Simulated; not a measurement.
wurtzite GaAs, (0001) cell, strained to GaAs +2.0% (GaAs held in this type, which need not be the stable form; held in plane at the lattice of GaAs strained by +2 %): strain +2.00 and +2.00 % in plane, -0.59 % along the normal after relaxing.

```xyz
4
Lattice="4.1306 0.0000 0.0000 -2.0653 3.5772 0.0000 0.0000 0.0000 6.6344" Properties=species:S:1:pos:R:3 pbc="T T T"
Ga     0.0000     2.3848    -0.0043
As     0.0000     2.3848     2.4988
Ga     2.0653     1.1924     3.3130
As     2.0653     1.1924     5.8160
```

Levels used, each named beside its values: PBE (plane waves to 420 eV, PAW); HSE06 (plane waves to 420 eV, PAW); HSE06 with spin-orbit coupling (plane waves to 420 eV, PAW). Geometries and values that name no level are of the first. Values not marked SOC have no spin–orbit coupling; PBE gaps are too small against experiment. Its k-point mesh 6×6×3, Fermi–Dirac width 0.01 eV. HSE06 ran on meshes of its own (6×6×3); its edges and gaps are taken over the mesh and over extra points off it, mostly where PBE has its edges.

All levels ran on one geometry.

| level | mesh | gap (eV) | valence edge over the mean potential (eV) | conduction edge (eV) |
|---|---|---|---|---|
| HSE06 | 6×6×3 | 0.80 | 1.02 | 1.82 |
| HSE06+SOC | 6×6×3 | 0.68 | 1.14 | 1.82 |
